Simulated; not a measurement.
**BeO: strain tensor (xx, yy, zz, yz, xz, xy) = (+2.37, +0.19, −0.20, +0.53, +1.54, +0.26) %**

Base system: BeO in the wurtzite structure (space group P6_3mc, No. 186; a = 2.690 Å, c = 4.370 Å). Axes: x lies along a and z along c of the hexagonal cell.

It is then changed as follows: strain tensor (xx, yy, zz, yz, xz, xy) = (+2.37, +0.19, −0.20, +0.53, +1.54, +0.26) %, atoms relaxed at fixed cell.

Method: r2SCAN, PAW, cutoff 500 eV, without spin-orbit coupling. k-mesh 14×14×8 (Γ-centred); smearing 0.05 eV (Fermi–Dirac).

Volume per atom: 7.01 Å³ (base 6.85 Å³)
Space group: P1 (No. 1) (base P6_3mc (No. 186))
Shortest interatomic distance: 3.111 bohr (base 3.104 bohr)
Energy relative to the base (free energy F): +8.9 meV/atom
Pressure (mean of the normal stresses, compression positive): -4.91 GPa (base 0.00 GPa)
Band gap: 8.19 eV (base 8.55 eV)
Gap character: direct at Γ (base direct at Γ)
Valence-band top at Γ (three highest levels, from the VBM): 0.00, -0.12, -0.27 eV (base 0.00, -0.04, -0.04 eV)
Stress (xx, yy, zz, yz, xz, xy; compression positive): (-10.31, -3.41, -1.00, -1.54, -4.64, -0.90) GPa

Final structure:

```xyz
4
Lattice="2.7543 0.0069 0.0414 -1.3712 2.3310 -0.0085 0.0673 0.0229 4.3611" Properties=species:S:1:pos:R:3 pbc="T T T"
Be     1.3810     0.7823     0.0336
Be     0.0397     1.5686     2.1977
O      1.4202     0.8021     2.7424
O      0.0093     1.5515     0.5454
```

Whether these cells are dynamically stable was not tested. Labels are those of the standard path for the cell's own space group.
